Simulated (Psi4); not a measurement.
Psi4 1.11, R2SCAN/def2-tzvp: Ca(SH)2(NH3)2 ([NH3]->[Ca](<-[NH3])([SH])[SH]), 13 atoms. The geometry is a generated start, not checked to be a minimum at this level.

```json
{
  "task": "gradient",
  "method": "r2scan",
  "basis": "def2-tzvp",
  "memory": "7 GB",
  "scf_type": "df (default)",
  "guess": "auto, which took SAD (default)",
  "diis_max_vecs": "10 (default)",
  "scf_initial_accelerator": "adiis (default)",
  "e_convergence": "1e-08 (default)",
  "d_convergence": "1e-08 (default)",
  "basis functions (reference run)": "220",
  "grid points (reference run)": "2376127"
}
```

```xyz
13

Ca    -0.8037    -0.0755     0.8121
S     -2.4461     1.3382    -0.5908
H     -2.0441     2.5102    -0.1221
S      1.0576    -1.5387     1.8851
H      0.8248    -1.3567     3.1781
N      1.4298     1.4537     0.3803
H      2.0023     0.7530     0.8527
H      1.6685     2.3662     0.7622
H      1.6940     1.4560    -0.6022
N     -0.8179    -1.6108    -1.3940
H     -1.2291    -2.5365    -1.3170
H      0.0836    -1.7103    -1.8529
H     -1.4196    -1.0489    -1.9915
```

Yardstick: the run with dft_radial_points = 200, dft_spherical_points = 974, dft_pruning_scheme = none (default), which is not proven converged either. Single runs; times are not shown.

Settings tried, all else as in the reference:
- dft_radial_points = 99, dft_spherical_points = 590, dft_pruning_scheme = treutler
- dft_radial_points = 75 (default), dft_spherical_points = 302 (default), dft_pruning_scheme = treutler
- dft_radial_points = 75 (default), dft_spherical_points = 302 (default)
- dft_radial_points = 99, dft_spherical_points = 590, dft_pruning_scheme = robust
- dft_radial_points = 50, dft_spherical_points = 194
- dft_radial_points = 150, dft_spherical_points = 770
- dft_radial_points = 35, dft_spherical_points = 110
- dft_radial_points = 75 (default), dft_spherical_points = 434
- dft_radial_points = 75 (default), dft_spherical_points = 302 (default), dft_pruning_scheme = robust
- dft_radial_points = 99, dft_spherical_points = 590
- dft_radial_points = 25, dft_spherical_points = 50

Problem. Sort the settings: which keep to the reference within 1.0 meV/atom in energy, 10 meV/Å in forces (largest component), and which don't?

Solution. Within it: dft_radial_points = 150, dft_spherical_points = 770. At the edge (between 0.75 and 1.33 times the tolerance): dft_radial_points = 99, dft_spherical_points = 590, dft_pruning_scheme = robust; dft_radial_points = 99, dft_spherical_points = 590. Outside: dft_radial_points = 75 (default), dft_spherical_points = 302 (default); dft_radial_points = 75 (default), dft_spherical_points = 302 (default), dft_pruning_scheme = robust; dft_radial_points = 75 (default), dft_spherical_points = 434; dft_radial_points = 50, dft_spherical_points = 194; dft_radial_points = 75 (default), dft_spherical_points = 302 (default), dft_pruning_scheme = treutler; dft_radial_points = 99, dft_spherical_points = 590, dft_pruning_scheme = treutler; dft_radial_points = 35, dft_spherical_points = 110; dft_radial_points = 25, dft_spherical_points = 50.

```tsv
setting	grid points	energy against the reference	difference in forces (largest component)
the reference	2376127	—	—
dft_radial_points = 150, dft_spherical_points = 770	1416564	+0.0049 meV/atom	2.5 meV/Å
dft_radial_points = 99, dft_spherical_points = 590, dft_pruning_scheme = robust	503995	−0.60 meV/atom	8.9 meV/Å
dft_radial_points = 99, dft_spherical_points = 590	718573	−0.61 meV/atom	8.9 meV/Å
dft_radial_points = 75 (default), dft_spherical_points = 302 (default)	280502	−1.9 meV/atom	39 meV/Å
dft_radial_points = 75 (default), dft_spherical_points = 302 (default), dft_pruning_scheme = robust	192664	−1.9 meV/atom	39 meV/Å
dft_radial_points = 75 (default), dft_spherical_points = 434	402927	−1.9 meV/atom	45 meV/Å
dft_radial_points = 50, dft_spherical_points = 194	121951	−5.2 meV/atom	81 meV/Å
dft_radial_points = 75 (default), dft_spherical_points = 302 (default), dft_pruning_scheme = treutler	154912	−1.5 meV/atom	110 meV/Å
dft_radial_points = 99, dft_spherical_points = 590, dft_pruning_scheme = treutler	376387	−0.13 meV/atom	130 meV/Å
dft_radial_points = 35, dft_spherical_points = 110	48531	+66 meV/atom	170 meV/Å
dft_radial_points = 25, dft_spherical_points = 50	15789	+8.3 meV/atom	940 meV/Å
```

Total energies are compared; such shifts often cancel in part in energy differences. The gradients leave out the derivatives of the grid weights. The tolerance is a choice made for this comparison.
